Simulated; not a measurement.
**PbSe: point defects**

Start from an 8-atom supercell of PbSe in the rock salt structure (space group Fm-3m, No. 225; a = 6.2177 Å) at its relaxed geometry.

One neutral defect a cell, atoms relaxed at fixed cell.

Computed with PBE, PAW, 420 eV (without spin-orbit coupling), earlier PAW set.

```tsv
case	largest displacement of a host atom from its site in the perfect cell	pressure
perfect supercell	–	0.1 GPa
H interstitial (started 2.69 Å from the nearest host atom)	0.15 Å	0.3 GPa
Sn on a Pb site	0.13 Å	-0.2 GPa
Se interstitial (started 2.69 Å from the nearest host atom), symmetric start	0.26 Å	8.1 GPa
Pt on a Pb site	0.61 Å	0.4 GPa
Se vacancy, symmetric start	0.00 Å	-1.4 GPa
```

The cell is small, so the values are those of an ordered compound at a high defect concentration; dilute-limit values will differ. The mesh was chosen for an insulator and is coarse for the gapless case. Defects with a symmetric start kept the site's symmetry and may sit on a saddle; the others started slightly shaken. In the Se vacancy's cell symmetry holds every atom in place, so its 0.00 Å doesn't show that the atoms around a lone vacancy stay put. Starting moments died away, wholly or in part, for Sn on a Pb site, Se interstitial (started 2.69 Å from the nearest host atom), Pt on a Pb site and Se vacancy; another magnetic solution may exist.
